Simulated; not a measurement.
# KF, response to strain

Take KF in the rock salt structure (space group Fm-3m, No. 225) as the base.

```xyz
2
Lattice="0.0000 2.6534 2.6534 2.6534 0.0000 2.6534 2.6534 2.6534 0.0000" Properties=species:S:1:pos:R:3 pbc="T T T"
K      0.0000     0.0000     0.0000
F      2.6534     2.6534     2.6534
```

Cartesian axes are those of the cell as printed.

Strains are applied to the cell and any free atomic positions relax.

Level of theory: PBEsol (plane waves to 420 eV, PAW, without spin-orbit coupling).

| uniaxial strain ε_zz (%) | band gap (eV) |
|---|---|
| 0 | 6.15 |
| 0.5 | 6.12 |
| 1 | ? |
| 1.5 | 6.07 |
| 2 | 6.04 |
| 2.5 | 6.01 |
| 3 | 5.99 |

### Question
Fit E_g = E₀ + Dε (ε in %) to the rows shown and predict the withheld row.

### Answer
Least squares on the printed values gives E₀ = 6.15 eV, D = -53.9 meV per % of strain (largest residual 0.00 eV); this predicts 6.09 eV, and the run gives 6.10 eV, in agreement.

No phonon test of stability was made.

The program is a first-principles code.
